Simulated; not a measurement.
Cost and result by functional for the adsorption energy of H2O on the 1x1 (100) surface of rock-salt TiC (cut with top plane C + Ti), one in a 2x2 cell, started at the site 'bridge C-Ti (span 2.2 Å)', in the program (plane waves, PAW). Single points on the PBE structure, on one kind of machine; costs are rough ratios of the slab run's core time (references not counted) to the cheapest single point. r2SCAN's cost holds its higher cutoff (500 against 420 eV). Differences are taken against r2SCAN for comparison alone: no measured value is at hand, so the table doesn't rank accuracy.

Host crystal: rock-salt TiC, a metal or without a clear band gap (PBE).

Slab: 35 atoms, 6.6 Å thick at the start under the adsorbate (thin: gaps and levels are the slab's own); k 5x5x1, smearing 0.1 eV, dipole-corrected; 16 atoms held, the rest relaxed; no symmetry held; no spin, no spin-orbit, no U, no dispersion correction. At the end it is bonded to Ti. In PBE it is, or lies within 0.03 eV of, the lowest of the starts that converged. These notes are the PBE run's. Adsorption energies are against H2O(g). A negative adsorption energy means that the adsorbate is more stable on the surface than in its reference.

```csv
functional,relative cost,adsorption energy (eV),less r2SCAN (eV)
RPBE,1,-0.22,0.35
r2SCAN,2,-0.57,0.00
PBE (the relaxed run's value),–,-0.43,0.14
```

The values span 0.35 eV, while the single points' costs differ by a factor of roughly 2. Differences are of unrounded values.

The program is an electronic-structure code.
